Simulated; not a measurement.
The parent structure is GaAs in the zinc blende structure (space group F-43m, No. 216; a = 5.667 Å).

One thing is altered: Al replaces 50.0 % of the Ga, ordered in a cell of 8 atoms (starting symmetry Pmn2_1) and fully relaxed.

The other end (x = 1) is AlAs in the zinc blende structure (space group F-43m, No. 216): 22.88 Å³/atom, gap 1.82 eV.

Levels (PAW): r2SCAN (500 eV, no spin-orbit coupling); HSE06 (420 eV, no spin-orbit coupling).

The geometry is relaxed with r2SCAN.

```
Property          Result
---------------  -------
r2SCAN band gap  1.73 eV
```

With HSE06 at the same geometry, the band gap goes up by 0.33 eV to 2.06 eV.

Single points use the geometry relaxed with r2SCAN. Each cell is one ordered arrangement of few atoms, which overstates ordering effects compared with a random alloy. Whether these cells are dynamically stable was not tested.
